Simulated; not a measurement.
Start of a relaxation of (SrS)6/(YAs)6 rock salt (001) superlattice on YAs (YAs held in this type, which need not be the stable form):

```yaml
crystal:
  lattice:
    - [4.11924, 0.00000, 0.00000]
    - [0.00000, 4.11924, 0.00000]
    - [0.00000, 0.00000, 36.11582]
  atoms:
    - { symbol: Sr, position: [0.00000, 0.00000, 0.00000] }
    - { symbol: S, position: [0.50000, 0.50000, 0.00000] }
    - { symbol: Sr, position: [0.50000, 0.50000, 0.08604] }
    - { symbol: S, position: [0.00000, 0.00000, 0.08604] }
    - { symbol: Sr, position: [0.00000, 0.00000, 0.17207] }
    - { symbol: S, position: [0.50000, 0.50000, 0.17207] }
    - { symbol: Sr, position: [0.50000, 0.50000, 0.25811] }
    - { symbol: S, position: [0.00000, 0.00000, 0.25811] }
    - { symbol: Sr, position: [0.00000, 0.00000, 0.34415] }
    - { symbol: S, position: [0.50000, 0.50000, 0.34415] }
    - { symbol: Sr, position: [0.50000, 0.50000, 0.43019] }
    - { symbol: S, position: [0.00000, 0.00000, 0.43019] }
    - { symbol: Y, position: [0.00000, 0.00000, 0.51352] }
    - { symbol: As, position: [0.50000, 0.50000, 0.51352] }
    - { symbol: Y, position: [0.50000, 0.50000, 0.59415] }
    - { symbol: As, position: [0.00000, 0.00000, 0.59415] }
    - { symbol: Y, position: [0.00000, 0.00000, 0.67478] }
    - { symbol: As, position: [0.50000, 0.50000, 0.67478] }
    - { symbol: Y, position: [0.50000, 0.50000, 0.75541] }
    - { symbol: As, position: [0.00000, 0.00000, 0.75541] }
    - { symbol: Y, position: [0.00000, 0.00000, 0.83604] }
    - { symbol: As, position: [0.50000, 0.50000, 0.83604] }
    - { symbol: Y, position: [0.50000, 0.50000, 0.91667] }
    - { symbol: As, position: [0.00000, 0.00000, 0.91667] }
```

Level of theory: PBE (plane waves to 420 eV, PAW). Scalar-relativistic, without spin–orbit coupling. Its k-point mesh 9×9×1, Fermi–Dirac width 0.05 eV.

Held fixed: cell quantities a, b, angles; free forces relaxed under 0.02 eV/Å.

What does it relax into, and how much energy is released?

The energy falls by 0.040 eV, and the end has space group P4/nmm, which the start had and the run cannot lower.

```yaml
crystal:
  lattice:
    - [4.11924, 0.00000, 0.00000]
    - [0.00000, 4.11924, 0.00000]
    - [0.00000, 0.00000, 35.95604]
  atoms:
    - { symbol: Sr, position: [0.00000, 0.00000, 0.00226] }
    - { symbol: S, position: [0.50000, 0.50000, 0.00017] }
    - { symbol: Sr, position: [0.50000, 0.50000, 0.08676] }
    - { symbol: S, position: [0.00000, 0.00000, 0.08732] }
    - { symbol: Sr, position: [0.00000, 0.00000, 0.17247] }
    - { symbol: S, position: [0.50000, 0.50000, 0.17227] }
    - { symbol: Sr, position: [0.50000, 0.50000, 0.25771] }
    - { symbol: S, position: [0.00000, 0.00000, 0.25791] }
    - { symbol: Sr, position: [0.00000, 0.00000, 0.34343] }
    - { symbol: S, position: [0.50000, 0.50000, 0.34287] }
    - { symbol: Sr, position: [0.50000, 0.50000, 0.42793] }
    - { symbol: S, position: [0.00000, 0.00000, 0.43002] }
    - { symbol: Y, position: [0.00000, 0.00000, 0.51211] }
    - { symbol: As, position: [0.50000, 0.50000, 0.51299] }
    - { symbol: Y, position: [0.50000, 0.50000, 0.59381] }
    - { symbol: As, position: [0.00000, 0.00000, 0.59321] }
    - { symbol: Y, position: [0.00000, 0.00000, 0.67442] }
    - { symbol: As, position: [0.50000, 0.50000, 0.67469] }
    - { symbol: Y, position: [0.50000, 0.50000, 0.75576] }
    - { symbol: As, position: [0.00000, 0.00000, 0.75549] }
    - { symbol: Y, position: [0.00000, 0.00000, 0.83638] }
    - { symbol: As, position: [0.50000, 0.50000, 0.83698] }
    - { symbol: Y, position: [0.50000, 0.50000, 0.91808] }
    - { symbol: As, position: [0.00000, 0.00000, 0.91720] }
```
